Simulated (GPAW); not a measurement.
# Refining one setting for LaMnCuGe₂ (I-4m2, 5 atoms in the cell)

```
CELL_PARAMETERS angstrom
     -2.15042     2.15042     5.41371
      2.15042    -2.15042     5.41371
      2.15042     2.15042    -5.41371
ATOMIC_POSITIONS crystal
  La 0.00000 0.00000 0.00000
  Mn 0.25000 0.75000 0.50000
  Cu 0.75000 0.25000 0.50000
  Ge 0.62294 0.62294 0.00000
  Ge 0.37706 0.37706 0.00000
```
Moments meant for the start (each program seeds them in its own way; μB, in the order of the atoms La Mn Cu Ge Ge): 0.0 4.0 0.0 0.0 0.0.

Computed with LDA (Perdew-Wang 92), GPAW PAW datasets LDA (gpaw-data 1.0.1) (plane waves; GPAW).

The starting cell comes from a database of computed structures (which also holds hypothetical and non-ambient phases and stackings), without a prior relaxation at this level. Its lattice was rescaled by a random factor within 2.5 % of one. With one magnetic atom in the cell only a parallel order is possible. In the base run, with a pressure of about -11 GPa the cell is away from its equilibrium volume at this level.

Held fixed: spinpol = true; mode = pw; xc = LDA; kpts = 7 7 7; mesh shift (steps) = 0 0 0; occupations.name = marzari-vanderbilt; occupations.width = 0.1 eV; nbands = -13; convergence.forces = 0.001 eV/Å; symmetry.symmorphic = false; symmetry.tolerance = 0.0005; maxiter = 100.

ΔF is the free energy per atom less that of the last row (920 eV).

The series runs over ecut = 320 eV; 400 eV; 480 eV; 560 eV; 640 eV; 720 eV; 800 eV; 920 eV.

Question: From which setting on does the largest force stay within 0.005 eV/Å of the last one?

Answer: From ecut = 480 eV on; the one before it is off by 0.0079 eV/Å. The value it settles on is 0.425 eV/Å at this level of theory and with the other settings as held.

```tsv
ecut	ΔF (meV/atom)	pressure (GPa)	largest force (eV/Å)	size of the net moment (μB/atom)	plane waves	iterations
320 eV	82.9	-11.94	0.440	0.71	1312	25
400 eV	40.4	-12.22	0.433	0.71	1830	29
480 eV	14.4	-11.49	0.423	0.71	2407	27
560 eV	10.1	-11.13	0.428	0.71	3046	28
640 eV	8.8	-11.22	0.427	0.71	3714	27
720 eV	5.4	-11.29	0.427	0.71	4420	30
800 eV	2.2	-11.24	0.425	0.71	5166	29
920 eV	0.00	-11.15	0.425	0.71	6387	25
```
